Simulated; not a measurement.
Take Si in the diamond structure (space group Fd-3m, No. 227; a = 5.470 Å) as the base. Axes: x, y, z lie along the cube axes.

Structures relaxed with PBE (PAW; 420 eV plane waves; no spin-orbit coupling).

Base:

Simulated powder pattern, Mo Kα, λ = 0.71073 Å (kinematic, ideal powder, no thermal factors, no anomalous dispersion; the 14 strongest lines at most, above 2 %, up to 2θ = 40°):

| 2θ (°) | I/Imax (%) | hkl |
|---|---|---|
| 12.92 | 100 | (111) |
| 21.18 | 75 | (220) |
| 24.88 | 47 | (311) |
| 30.12 | 13 | (400) |
| 32.90 | 20 | (331) |
| 37.11 | 27 | (422) |
| 39.46 | 14 | (511) |

After one change:

Simulated powder pattern, Mo Kα, λ = 0.71073 Å (kinematic, ideal powder, no thermal factors, no anomalous dispersion; the 14 strongest lines at most, above 2 %, up to 2θ = 40°):

```
2θ (°)  I/Imax (%)
------  ----------
12.75          100
13.10           99
20.76           26
21.18           99
21.61           23
24.62           33
24.80           17
24.98           14
25.17           29
30.14           18
32.69           12
33.12           14
36.62           19
37.64           17
```

Task: What was done to the base?
A) tensor shear ε_xy = +2.00 %
B) tensor shear ε_xy = +0.57 %
C) tensor shear ε_xy = +0.29 %

Result: A, tensor shear ε_xy = +2.00 %. Its volume per atom is 20.45 Å³ against 20.46 Å³, and its space group is Imma (No. 74).

The cells carry an imposed strain or load. No phonon test of stability was made.
